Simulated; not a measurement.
Start from GaP in the zinc blende structure (space group F-43m, No. 216).

```
GaP
1.0
    0.00000     2.75302     2.75302
    2.75302     0.00000     2.75302
    2.75302     2.75302     0.00000
P Ga
1 1
Cartesian
  4.12952   4.12952   4.12952
  0.00000   0.00000   0.00000
```

The other end (x = 1) is GaAs in the zinc blende structure (space group F-43m, No. 216): 23.71 Å³/atom, gap 0.16 eV.

The values are results of PBE, no SOC, not measurements. This level puts the conduction-band minimum of GaP at Γ, whereas real GaP has an indirect gap with the minimum near X.

Before the change:

```
Property                               Result
-----------------------------  --------------
Band gap                              1.58 eV
Shortest interatomic distance         2.384 Å
Electron mass                  0.10 mₑ (at Γ)
```

Perturbation: As replaces 66.7 % of the P, ordered in a cell of 6 atoms (starting symmetry P3m1) and fully relaxed.

Starting cell:

```yaml
crystal:
  lattice:
    - [-2.83394, 0.00000, -2.83394]
    - [2.83394, -2.83394, 0.00000]
    - [-5.66789, -5.66789, 5.66789]
  atoms:
    - { symbol: P, position: [0.00000, 0.00000, 0.75000] }
    - { symbol: As, position: [0.33333, 0.66667, 0.41667] }
    - { symbol: As, position: [0.66667, 0.33333, 0.08333] }
    - { symbol: Ga, position: [0.00000, 0.00000, 0.00000] }
    - { symbol: Ga, position: [0.33333, 0.66667, 0.66667] }
    - { symbol: Ga, position: [0.66667, 0.33333, 0.33333] }
```

### Question
Predict the new band gap, shortest interatomic distance and electron mass.

### Answer
The band gap decreases by 1.06 eV to 0.52 eV; the shortest interatomic distance grows by 0.004 Å, from 2.384 Å to 2.388 Å; the electron mass becomes 0.041 mₑ along c, 0.037 mₑ across (at Γ) (base: 0.10 mₑ (at Γ)).

Each cell is one ordered arrangement of few atoms, which overstates ordering effects compared with a random alloy. Masses are band curvatures over ±0.01 Å⁻¹ around the edge. No phonon test of stability was made. The zero or small gap of GaAs can change with the level of theory.
